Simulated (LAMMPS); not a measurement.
An MD run on ZnS (zinc blende), a cell 115 Å long along the (111) normal (4608 atoms) with 62 % of it melted and the whole then held at 1800 K and zero normal pressure.

Model: classical MD, pair style sw, file CdTeZnSeHgS0.sw; code LAMMPS.

interface speed (growth positive): 24 ± 2 m/s
direction: the crystal grows
cost: roughly 19 core-minutes

Potential: file CdTeZnSeHgS0.sw of the LAMMPS distribution; its header cites Zhou, Ward, Martin, van Swol, Cruz-Campa, and D. Zubia, Phys. Rev. B, 88, 085309 (2013).

Caution: at ambient pressure real ZnS sublimes or decomposes before or as it melts, so this liquid is the model's. Caution: in nature this polymorph isn't the stable one over the whole range of temperature at this pressure, and short runs keep a crystal in its starting form.

Errors shown are sampling errors alone.

| t (ps) | crystalline share |
|---|---|
| 0.000 | 0.381 |
| 15.00 | 0.443 |
| 30.00 | 0.488 |
| 45.00 | 0.552 |
| 60.00 | 0.598 |
| 75.00 | 0.678 |
| 90.00 | 0.775 |
| 105.0 | 0.825 |
| 120.0 | 0.867 |
| 135.0 | 0.906 |
